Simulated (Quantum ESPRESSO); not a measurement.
Output of a Quantum ESPRESSO run (abridged):

```
     Message from routine setup:
     using ibrav=0 with symmetry is DISCOURAGED, use correct ibrav instead
     G-vector sticks info
     --------------------
     sticks:   dense  smooth     PW     G-vecs:    dense   smooth      PW
     Sum        3101    1551    465                73931    26159    4325

     bravais-lattice index     =            0
     lattice parameter (alat)  =      10.3361  a.u.
     unit-cell volume          =     548.0026 (a.u.)^3
     number of atoms/cell      =            4
     number of atomic types    =            2
     number of electrons       =        55.00
     number of Kohn-Sham states=           34
     kinetic-energy cutoff     =      50.0000  Ry
     charge density cutoff     =     400.0000  Ry
     scf convergence threshold =      1.0E-10
     mixing beta               =       0.3000
     number of iterations used =            8  plain     mixing
     Exchange-correlation=  SLA  PZ   NOGX NOGC
                           (   1   1   0   0   0   0   0)

     crystal axes: (cart. coord. in units of alat)
               a(1) = (  -0.384486   0.384486   0.839250 )
               a(2) = (   0.384486  -0.384486   0.839250 )
               a(3) = (   0.384486   0.384486  -0.839250 )

     reciprocal axes: (cart. coord. in units 2 pi/alat)
               b(1) = (  0.000000  1.300438  0.595770 )
               b(2) = (  1.300438  0.000000  0.595770 )
               b(3) = (  1.300438  1.300438  0.000000 )

     ./hf_lda_v1.uspp.F.UPF
     Pseudo is Ultrasoft + core correction, Zval = 12.0
     Using radial grid of  921 points,  8 beta functions with:
     Q(r) pseudized with  6 coefficients,  rinner =    1.200   1.200   1.200
                                                       1.200   1.200   1.200
                                                       1.200

     ./ga_lda_v1.4.uspp.F.UPF
     Pseudo is Ultrasoft + core correction, Zval = 19.0
   [... lines left out ...]
         3        Hf     tau(   3) = (   0.0000000   0.0000000   0.8392505  )
         4        Ga     tau(   4) = (   0.0000000   0.0000000   0.0000000  )

   Crystallographic axes

     site n.     atom                  positions (cryst. coord.)
         1        Hf     tau(   1) = (  0.7500000  0.2500000  0.5000000  )
         2        Hf     tau(   2) = (  0.2500000  0.7500000  0.5000000  )
         3        Hf     tau(   3) = (  0.5000000  0.5000000  0.0000000  )
         4        Ga     tau(   4) = (  0.0000000  0.0000000  0.0000000  )

     number of k points=    40  Marzari-Vanderbilt smearing, width (Ry)=  0.0200
                       cart. coord. in units 2pi/alat
        k(    1) = (   0.0000000   0.0000000   0.0000000), wk =   0.0058309
        k(    2) = (   0.1857769   0.1857769   0.0000000), wk =   0.0233236
        k(    3) = (   0.3715538   0.3715538   0.0000000), wk =   0.0233236
   [... 37 lines left out ...]

     Dense  grid:    73931 G-vectors     FFT dimensions: (  72,  72,  72)

     Smooth grid:    26159 G-vectors     FFT dimensions: (  48,  48,  48)

     Initial potential from superposition of free atoms

     starting charge      48.0000, renormalised to      55.0000

     negative rho (up, down):  3.719E-01 0.000E+00
     Self-consistent Calculation

     iteration #  1     ecut=    50.00 Ry     beta= 0.30
     Davidson diagonalization with overlap

---- Real-time Memory Report at c_bands before calling an iterative solver
           509 MiB given to the printing process from OS
           135 MiB allocation reported by mallinfo(arena+hblkhd)
------------------
     ethr =  1.00E-02,  avg # of iterations =  3.6

     negative rho (up, down):  3.486E-01 0.000E+00

     total energy              =    -846.58815766 Ry
     estimated scf accuracy    <     157.07479876 Ry

     iteration #  2     ecut=    50.00 Ry     beta= 0.30
     Davidson diagonalization with overlap

---- Real-time Memory Report at c_bands before calling an iterative solver
           593 MiB given to the printing process from OS
           176 MiB allocation reported by mallinfo(arena+hblkhd)
------------------
     ethr =  1.00E-02,  avg # of iterations =  3.8

     negative rho (up, down):  3.401E-01 0.000E+00

     total energy              =    -890.40230240 Ry
   [... lines left out ...]
     estimated scf accuracy    <       5.43933554 Ry

   [... 13 blocks of this kind left out ...]

     iteration # 17     ecut=    50.00 Ry     beta= 0.30
     Davidson diagonalization with overlap

---- Real-time Memory Report at c_bands before calling an iterative solver
           604 MiB given to the printing process from OS
           182 MiB allocation reported by mallinfo(arena+hblkhd)
------------------
     ethr =  1.73E-12,  avg # of iterations =  4.3

     negative rho (up, down):  3.377E-01 0.000E+00

     total energy              =    -890.78356846 Ry
     estimated scf accuracy    <          5.5E-10 Ry

     iteration # 18     ecut=    50.00 Ry     beta= 0.30
     Davidson diagonalization with overlap

---- Real-time Memory Report at c_bands before calling an iterative solver
           605 MiB given to the printing process from OS
           182 MiB allocation reported by mallinfo(arena+hblkhd)
------------------
     ethr =  9.91E-13,  avg # of iterations =  2.0

     negative rho (up, down):  3.377E-01 0.000E+00
     End of self-consistent calculation

          k = 0.0000 0.0000 0.0000 (  3251 PWs)   bands (ev):

   -79.1397 -79.1365 -79.1365 -47.3457 -47.1886 -47.1058 -16.3082 -16.1590
   -16.1590 -16.0992 -16.0992 -15.8392 -15.5957 -15.4681 -15.4681   0.0326
     0.0480   0.0516   0.0592   0.0592   5.6218  10.8307  11.6093  12.9897
    12.9897  13.0002  14.0055  14.8552  15.0238  15.0238  15.8271  16.9111
    17.0332  18.6208

     occupation numbers
     1.0000   1.0000   1.0000   1.0000   1.0000   1.0000   1.0000   1.0000
     1.0000   1.0000   1.0000   1.0000   1.0000   1.0000   1.0000   1.0000
     1.0000   1.0000   1.0000   1.0000   1.0000   1.0000   1.0000   1.0000
     1.0000   1.0000   1.0832   0.0013   0.0000   0.0000   0.0000   0.0000
     0.0000   0.0000

          k = 0.1858 0.1858 0.0000 (  3283 PWs)   bands (ev):

   -79.1398 -79.1366 -79.1366 -47.3436 -47.1819 -47.1144 -16.3135 -16.1481
   -16.1448 -16.1047 -16.0254 -15.8061 -15.6217 -15.6080 -15.4578   0.0369
     0.0537   0.0568   0.0578   0.0596   6.0608  11.0717  11.9403  11.9549
    12.9339  13.3862  14.2127  14.3667  14.4518  15.0586  16.7373  16.9177
    17.2964  18.3547

     occupation numbers
     1.0000   1.0000   1.0000   1.0000   1.0000   1.0000   1.0000   1.0000
     1.0000   1.0000   1.0000   1.0000   1.0000   1.0000   1.0000   1.0000
     1.0000   1.0000   1.0000   1.0000   1.0000   1.0000   1.0000   1.0000
     1.0000   1.0000   0.8510   0.4428   0.2463   0.0000   0.0000   0.0000
     0.0000   0.0000

   [... 38 blocks of this kind left out ...]

     the Fermi energy is    14.3832 ev

!    total energy              =    -890.78356846 Ry
     estimated scf accuracy    <          4.5E-11 Ry
     smearing contrib. (-TS)   =      -0.00043553 Ry
     internal energy E=F+TS    =    -890.78313294 Ry

     The total energy is F=E-TS. E is the sum of the following terms:
     one-electron contribution =    -413.30449723 Ry
     hartree contribution      =     229.96608244 Ry
     xc contribution           =    -273.63198763 Ry
     ewald contribution        =    -433.81273052 Ry

     convergence has been achieved in  18 iterations

     negative rho (up, down):  3.377E-01 0.000E+00

     Forces acting on atoms (cartesian axes, Ry/au):

     atom    1 type  1   force =    -0.00000000    0.00000000   -0.00000000
   [... zero for the other atoms too ...]

     Total force =     0.000000     Total SCF correction =     0.000000

     negative rho (up, down):  3.377E-01 0.000E+00
          total   stress  (Ry/bohr**3)                   (kbar)     P=      -79.04
  -0.00053202   0.00000000  -0.00000000          -78.26        0.00       -0.00
   0.00000000  -0.00053202   0.00000000            0.00      -78.26        0.00
  -0.00000000  -0.00000000  -0.00054784           -0.00       -0.00      -80.59

   JOB DONE.
```

**Question.** What input produced this log?

**Answer.** Other spellings and defaults could give the same log, and not every line can be read from it. The input that was run (DFT, LDA (PZ), plane waves, GBRV 1.5 ultrasoft (LDA) pseudopotentials):

```fortran
&control
    calculation = 'scf'
    outdir = './tmp/'
    pseudo_dir = './'
    verbosity = 'high'
    tprnfor = .true.
    tstress = .true.
/
&system
    ibrav = 0
    nat = 4
    ntyp = 2
    ecutwfc = 50
    ecutrho = 400
    occupations = 'smearing'
    smearing = 'cold'
    degauss = 0.019992
/
&electrons
    conv_thr = 1e-10
    mixing_beta = 0.3
/
ATOMIC_SPECIES
Hf   178.4900  hf_lda_v1.uspp.F.UPF
Ga    69.7230  ga_lda_v1.4.uspp.F.UPF
ATOMIC_POSITIONS angstrom
Hf    0.00000000    2.10299500    2.29519500
Hf    2.10299500    0.00000000    2.29519500
Hf    0.00000000    0.00000000    4.59039000
Ga    0.00000000    0.00000000    0.00000000
K_POINTS automatic
7 7 7  0 0 0
CELL_PARAMETERS angstrom
  -2.10299500     2.10299500     4.59039000
   2.10299500    -2.10299500     4.59039000
   2.10299500     2.10299500    -4.59039000
```

The starting cell comes from a database of computed structures (which also holds hypothetical and non-ambient phases and stackings), without a prior relaxation at this level. With a pressure of about -8 GPa the cell is away from its equilibrium volume at this level.
